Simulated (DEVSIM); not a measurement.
System: Schottky contact on n-type In0.49Ga0.51P, at 250 K.

```
layer (left to right)       material  thickness (μm)  Nd (cm⁻³)  τn (s)  τp (s)
---------------------  -------------  --------------  ---------  ------  ------
1                      In0.49Ga0.51P            17.0     7.2e15  1.3e-9  1.3e-9
```

Left contact: Schottky, work function 5.46 eV, emission velocity 7.4e6 cm/s. Right contact: ohmic. Voltage is applied to the left contact. Recombination: SRH at mid-gap. Mobility is μmin + (μ − μmin)/(1 + (N/Nref)^α).

Constants are typed, rounded textbook-type inputs, not results; the design itself was drawn at random and stands for no fabricated device. Values at 300 K; Nc and Nv go as T^1.5, mobilities as T to minus their exponent, the gap by Varshni's rule with the affinity fixed.

| parameter | In0.49Ga0.51P |
|---|---|
| gap (eV) | 1.89 |
| affinity (eV) | 4 |
| permittivity | 11.8 |
| Nc (cm⁻³) | 9e17 |
| Nv (cm⁻³) | 1.3e19 |
| μn (cm²/Vs) | 1500 |
| μp (cm²/Vs) | 80 |
| μn,min | 400 |
| μp,min | 15 |
| Nref,n | 2e16 |
| Nref,p | 1.5e17 |
| αn | 0.7 |
| αp | 0.8 |
| T exponent of μn | 1.66 |
| T exponent of μp | 2 |
| Varshni α (eV/K) | 0.0005 |
| Varshni β (K) | 250 |

Simulated with DEVSIM: 1D drift-diffusion, Boltzmann statistics, complete ionisation; no tunnelling, impact ionisation, image-force lowering or self-heating. Metal contacts follow the ideal Schottky-Mott rule: no Fermi-level pinning, no interface dipoles.

The metal work function was swept, all else fixed.

```json
[
 {"metal work function (eV)": "5.31", "dark forward voltage at 1 A/cm² (V)": "1.024", "dark forward voltage at 100 A/cm² (V)": "1.225", "potential step across the device at zero bias (V)": "1.212"},
 {"metal work function (eV)": "5.36", "dark forward voltage at 1 A/cm² (V)": "1.074", "dark forward voltage at 100 A/cm² (V)": "1.275", "potential step across the device at zero bias (V)": "1.262"},
 {"metal work function (eV)": "5.41", "dark forward voltage at 1 A/cm² (V)": "1.124", "dark forward voltage at 100 A/cm² (V)": "1.325", "potential step across the device at zero bias (V)": "1.312"},
 {"metal work function (eV)": "5.46", "dark forward voltage at 1 A/cm² (V)": "1.174", "dark forward voltage at 100 A/cm² (V)": "1.375", "potential step across the device at zero bias (V)": "1.362"},
 {"metal work function (eV)": "5.51", "dark forward voltage at 1 A/cm² (V)": "1.224", "dark forward voltage at 100 A/cm² (V)": "1.425", "potential step across the device at zero bias (V)": "1.412"},
 {"metal work function (eV)": "5.56", "dark forward voltage at 1 A/cm² (V)": "1.274", "dark forward voltage at 100 A/cm² (V)": "1.475", "potential step across the device at zero bias (V)": "1.462"},
 {"metal work function (eV)": "5.61", "dark forward voltage at 1 A/cm² (V)": "1.324", "dark forward voltage at 100 A/cm² (V)": "1.525", "potential step across the device at zero bias (V)": "1.512"},
 {"metal work function (eV)": "5.66", "dark forward voltage at 1 A/cm² (V)": "1.374", "dark forward voltage at 100 A/cm² (V)": "1.575", "potential step across the device at zero bias (V)": "1.562"}
]
```

From the first row to the last the dark forward voltage at 1 A/cm² goes from 1.024 to 1.374. From the first row to the last the dark forward voltage at 100 A/cm² goes from 1.225 to 1.575.
